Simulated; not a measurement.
Take AlN in the zinc blende structure (space group F-43m, No. 216; a = 4.403 Å) as the base. Axes: x, y, z lie along the cube axes.

The values are results of PBE (PAW; 420 eV plane waves; without spin-orbit coupling), not measurements.

Base values:

- Smallest direct gap = 3.98 eV
- Valence-band top at Γ = 0.00, 0.00, 0.00 eV
- Band gap = 3.31 eV

One thing is altered: the cell is compressed by 1.00 % along z with no lateral relaxation; the atoms relax in the strained cell.

Q: Predict the new smallest direct gap, valence-band top at Γ and band gap.

A: The smallest direct gap goes up by 0.06 eV, from 3.98 eV to 4.04 eV; the valence-band top at Γ (three highest levels, from the VBM) changes from 0.00, 0.00, 0.00 eV to 0.00, -0.04, -0.04 eV; the band gap decreases by 0.05 eV, from 3.31 eV to 3.26 eV.

Whether these cells are dynamically stable was not tested. This is not the structure that AlN has at room temperature and ambient pressure.
